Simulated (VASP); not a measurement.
**GaN: transverse stress against strain**

GaN (zinc blende, F-43m, 11.355 Å³/atom and stress up to 0.06 GPa in the relaxed cell, cube axes along x, y and z) under an equal strain ε along x and y, with z held. PBEsol in VASP (plane waves, PAW), 600 eV, 12×12×12 Γ-centred mesh, Gaussian smearing 0.05 eV; ions are relaxed, or left where forces stay under 0.02 eV/Å, within the symmetry of each cell. Stress is positive for a compressed cell.

Here s stands for strain and y for stress zz.

| strain (%) | stress zz (GPa) |
|---|---|
| -3.00 | ? |
| -1.50 | 4.77 |
| -1.00 | 3.06 |
| -0.50 | 1.46 |
| 0.00 | -0.06 |
| 0.50 | -1.48 |
| 1.00 | -2.83 |
| 1.50 | -4.11 |

The 7 complete rows are fitted with a straight line, y against s. Means: s 0, y 0.116. About the means, the sum of products is -20.680 and the sum of squares of s is 7.0000; the slope is their ratio. Least squares gives y = 0.116 - 2.9543·s. Residuals (row less fit): 0.223, -0.010, -0.133, -0.176, -0.119, 0.008, 0.205; standard error 0.176 (degrees of freedom: 5). The slope gives the elastic constant 2C12 = 295 ± 7 GPa (± standard error of the fit, which holds the terms cut off).

### Question
Predict the withheld y at s = -3.00 from the fit, and compare with the calculation.

### Answer
y = 0.116 - 2.9543 × (-3.0) = 8.979 GPa. The calculation gives 10.42 GPa, 1.441 GPa above the prediction (9.9 % of the range of y in the table). The row lies outside the fitted rows, so this is an extrapolation. From the scatter of the fitted rows alone, a prediction at this place has a standard error of 0.274 GPa, so the miss is 5.3 times that.

A polynomial of degree 2 through the 12 other runs of the series gives 10.35 there, so most of the miss is curvature that the fit leaves out. GaN is here a metastable form; wurtzite is the usual one. Rows are the converged runs of the series near zero and its far end, less any whose ions stayed unrelaxed beside relaxed ones; series whose fitted rows scatter by over a few per cent of the range, as at a crossing or softening among them, aren't shown in this form. Most that stay on the fit to the last digits aren't either.
